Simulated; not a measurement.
Here is the system:

```
GaSb
1.0
    0.02662     3.07632     3.07632
    3.07632     0.02662     3.07632
    3.07632     3.07632     0.02662
Ga Sb
1 1
Direct
  0.99938   0.99938   0.99938
  0.75062   0.75062   0.75062
```

Computed with PBEsol, rigid bands (plane waves, PAW, scalar-relativistic). Condition of this run: uniaxial stress along [111] of -1 GPa (compression positive) (the target of the relaxation). How the cell was made: cell and atoms relaxed with PBEsol, then loaded as said.

Task: Is this a good metal at this level?

Result: No. No gap shows, but r2SCAN opens one on the same cell, so the missing gap may be the functional's error (that test had no spin-orbit coupling). N(E_F) = 0.00102 states/eV a cell at 300 K and the Drude plasma energy along each Cartesian axis is 0.140 eV, far under that of a simple or noble metal.

Spin-orbit coupling is left out; it can open or close a small gap.
